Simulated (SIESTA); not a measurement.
# Several settings converged on InN (P3m1, 4 atoms in the cell)

```
InN
1.0
    1.76115    -3.05040     0.00000
    1.76115     3.05040     0.00000
    0.00000     0.00000     5.67150
In N
2 2
Direct
  0.66667   0.33333   0.50882
  0.33333   0.66667   0.00000
  0.66667   0.33333   0.87900
  0.33333   0.66667   0.37900
```

Base method: SIESTA with GGA PBE, numerical atomic orbitals TZP, PseudoDojo PBE standard norm-conserving potentials (rewritten from UPF to PSML).

Base settings: XC.functional = GGA; XC.authors = PBE; potentials = PseudoDojo PBE standard; PAO.BasisSize = TZP; PAO.EnergyShift = 0.01 Ry; MeshCutoff = 300 Ry; kgrid.MonkhorstPack = 4 4 2; OccupationFunction = FD; ElectronicTemperature = 580.23 K; MaxSCFIterations = 150.

Core times come from one kind of shared machine, to one figure; runs under 30 s give none.

**The k-point mesh**

The second cell is the first with its lattice scaled by 0.98.

Only quantities that move along the ladder and can be compared are tabulated.

| kgrid.MonkhorstPack | free energy less the last step's (meV/atom) | energy of the compressed cell less the first (meV/atom) | pressure (GPa) | largest difference of a force vector from the last step's (eV/Å) | core time / last (rough) |
|---|---|---|---|---|---|
| 2 2 1 | 248.02 | 84.01 | 10.72 | 0.357 | 0.8 |
| 4 4 2 | 17.28 | 74.89 | 8.26 | 0.046 | 0.7 |
| 4 4 3 | 16.36 | 74.92 | 8.20 | 0.032 | 0.6 |
| 7 7 4 | 0.68 | 74.17 | 7.99 | 0.003 | 0.7 |
| 9 9 5 | 0.00 | 74.13 | 7.97 | 0.000 | 1 |

Coarsest kgrid.MonkhorstPack that holds the pressure within 0.5 GPa of the last step, with all finer ones: 4 4 2; the step before is off by 2.7 GPa.

Coarsest kgrid.MonkhorstPack that holds the free energy within 5 meV/atom of the last step, with all finer ones: 7 7 4; the step before is off by 16 meV/atom.

Coarsest kgrid.MonkhorstPack that holds the energy of the compressed cell less the first within 1 meV/atom of the last step, with all finer ones: 4 4 2; the step before is off by 9.9 meV/atom.

The energy difference between the two cells stays within 1 meV/atom of the last step's from 4 4 2 on, the total only from 7 7 4 on: much of the error is common to both cells and cancels.

Two neighbours can agree and both be off: 4 4 2 and 4 4 3 differ by 0.91 meV/atom in the free energy, yet lie about 16 meV/atom from the last step.

**The k-point mesh at a smearing width of 0.05 eV**

Only quantities that move along the ladder and can be compared are tabulated.

```csv
kgrid.MonkhorstPack,free energy less the last step's (meV/atom),pressure (GPa),largest difference of a force vector from the last step's (eV/Å),core time / last (rough)
6 6 3,2.86,8.04,0.011,0.3
8 8 5,0.38,7.98,0.003,0.6
10 10 5,0.15,7.97,0.002,0.6
14 14 8,0.00,7.96,0.000,1
```

Coarsest kgrid.MonkhorstPack that holds the pressure within 0.05 GPa of the last step, with all finer ones: 8 8 5; the step before is off by 0.09 GPa.

Coarsest kgrid.MonkhorstPack that holds the free energy within 1 meV/atom of the last step, with all finer ones: 8 8 5; the step before is off by 2.9 meV/atom.

Coarsest kgrid.MonkhorstPack that holds the forces within 0.01 eV/Å of the last step, with all finer ones: 8 8 5; the step before is off by 0.011 eV/Å.

**The width of Gaussian smearing**

In this ladder: kgrid.MonkhorstPack = 7 7 4; OccupationFunction = MP; OccupationMPOrder = 0.

Narrow widths need finer meshes than wide ones, so the last steps can hold mesh noise.

Only quantities that move along the ladder and can be compared are tabulated; pressure and forces are left out, as mesh noise rules them at narrow widths.

| ElectronicTemperature | free energy less the last step's (meV/atom) |
|---|---|
| 11604.5 K | -6.88 |
| 5802.26 K | -1.40 |
| 3481.36 K | -0.62 |
| 1160.45 K | 0.00 |

Widest ElectronicTemperature that holds the free energy within 5 meV/atom of the last step, with all finer ones: 5802.26 K; the step before is off by 6.9 meV/atom.

On the base run: the starting cell has typed, rounded lattice constants, without a prior relaxation at this level. Its lattice was rescaled by up to half a per cent. One atom was moved a little off its site on purpose. Values carry the incompleteness of an atom-centred basis. In the base run, with a pressure of about 8 GPa the cell is away from its equilibrium volume at this level. The run gives no clean gap (levels at the Fermi energy touch, overlap or are partly filled at this smearing), which alone does not show that the compound is a metal. Without a gap this mesh is coarse (it stands for a supercell whose shortest vector is 11 Å).

Left out of this page: 2 runs of the series outside the window shown, repeating another row's setting, or not comparable.
